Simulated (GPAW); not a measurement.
# What a tighter setting buys: kpts, C (P-1, 2 atoms in the cell)

```xyz
2
Lattice="2.1816 0.0000 0.0000 -1.0908 1.8893 0.0000 0.0000 0.0000 3.5421" Properties=species:S:1:pos:R:3 pbc="T T T"
C     -0.0208     1.2000     0.8651
C      1.1116     0.6893     2.6769
```

Level of theory: PBE, GPAW PAW datasets PBE (gpaw-data 1.0.1) (plane waves; GPAW 25.7.0).

Base settings: mode = pw; ecut = 900 eV; xc = PBE; kpts = 10 10 6; mesh shift (steps) = 0 0 0; occupations.name = fermi-dirac; occupations.width = 0.1 eV; nbands = -10; symmetry.symmorphic = false; symmetry.tolerance = 0.0005.

Misses are taken against the tightest run, 16 16 9, which need not be fully converged itself. The energy is the free energy per atom.

The count of work is k-points × plane waves × bands × iterations; it is no time, and leaves out set-up, grids and terms that scale otherwise. Core times come from one kind of shared machine and are given to one figure; runs under 30 s give none.

The starting cell was generated: these elements placed on a structure prototype, without a prior relaxation; it need not be a known phase or ordering of this composition. Its atoms were displaced at random from the sites of space group no. 194.

The runs (kpts): 2 2 1 | 3 3 2 | 4 4 2 | 5 5 3 | 7 7 4 | 8 8 4 | 9 9 5 | 10 10 6 | 12 12 6 | 16 16 9.

Q: Which is the coarsest setting among those run that, with all tighter ones, holds the energy within 20 meV/atom of the reference, and what does it save?

A: 8 8 4, off by 6.5 meV/atom; it needs 0.11 of the reference's count of work and about 0.1 of the reference's time.

Q: What does the step from 2 2 1 to 4 4 2 buy?

A: It takes the miss in the energy from 320 to 95 meV/atom, for 3.2 times the count of work.

| kpts | energy less reference (meV/atom) | largest difference in the force on any atom (eV/Å) | count of work / reference | core time / reference (rough) |
|---|---|---|---|---|
| 2 2 1 | 324.95 | 1.565 | 0.0054 | – |
| 3 3 2 | -467.09 | 0.087 | 0.0096 | – |
| 4 4 2 | -94.79 | 0.227 | 0.017 | – |
| 5 5 3 | 54.83 | 0.269 | 0.033 | – |
| 7 7 4 | 27.64 | 0.043 | 0.086 | – |
| 8 8 4 | -6.47 | 0.235 | 0.11 | 0.1 |
| 9 9 5 | 3.97 | 0.059 | 0.18 | 0.2 |
| 10 10 6 | -4.44 | 0.088 | 0.26 | 0.3 |
| 12 12 6 | 0.75 | 0.058 | 0.38 | 0.4 |
| 16 16 9 | 0.00 | 0.000 | 1.0 | 1 |
